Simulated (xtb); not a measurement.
xtb 6.7.1, GFN1-xTB: W(NMe)(NtBu)(F)(OSiH3) (C[N]=[W]([F])(=[N]C(C)(C)C)[O][SiH3]), 26 atoms. The geometry is a generated start, not checked to be a minimum at this level.

```json
{
  "run_flags": "--grad",
  "method": "GFN1-xTB",
  "--acc": "1 (default)",
  "--etemp (K)": "300 (default)",
  "basis_functions": "86",
  "valence_electrons": "68"
}
```

```xyz
26

W      0.4836     1.5004    -0.9223
N      0.5323     0.4386    -2.3626
C      0.4148    -0.5754    -3.3612
H     -0.0542    -0.1742    -4.2684
H      1.4023    -0.9641    -3.6397
H     -0.1962    -1.4176    -3.0035
N     -0.5261     0.8365     0.3992
C     -1.2453    -0.2346     1.0039
C     -0.9942    -1.4905     0.1416
C     -0.7256    -0.4747     2.4319
C     -2.7479     0.0916     1.0308
H     -1.4197    -2.3812     0.5976
H     -1.4396    -1.3339    -0.8416
H      0.0880    -1.6122     0.0205
H     -1.2544    -1.3007     2.9010
H      0.3385    -0.7006     2.3912
H     -0.8660     0.4213     3.0317
H     -3.3160    -0.7321     1.4558
H     -2.9199     0.9857     1.6260
H     -3.0869     0.2849     0.0137
F     -0.2505     3.2280    -1.3928
O      2.2951     1.6407    -0.2048
Si     3.5955     1.1025     0.5766
H      3.4278     1.3455     2.0193
H      4.7468     1.8585     0.0642
H      3.7177    -0.3424     0.2915
```

Charge 0 and multiplicity 1 are set for this test and not shown to be the ground state.

One run each on 1 thread. Values of broydamp tried: 0.02, 0.05, 0.1, 0.2, 0.4 (default), 0.6, 0.8, 1.

Problem. Predict the course of the SCC iterations along this series.

Solution. Fewest SCC iterations, within one of each other: 0.2 with 12, 0.4 (default) with 11, 0.6 with 11, 0.8 with 12. The count rises to 18 at 0.02. All converge to one solution.

```json
[
 {"broydamp": "0.02", "SCC iterations": "18", "end": "same solution"},
 {"broydamp": "0.05", "SCC iterations": "16", "end": "same solution"},
 {"broydamp": "0.1", "SCC iterations": "15", "end": "same solution"},
 {"broydamp": "0.2", "SCC iterations": "12", "end": "same solution"},
 {"broydamp": "0.4 (default)", "SCC iterations": "11", "end": "same solution"},
 {"broydamp": "0.6", "SCC iterations": "11", "end": "same solution"},
 {"broydamp": "0.8", "SCC iterations": "12", "end": "same solution"},
 {"broydamp": "1", "SCC iterations": "14", "end": "same solution"}
]
```
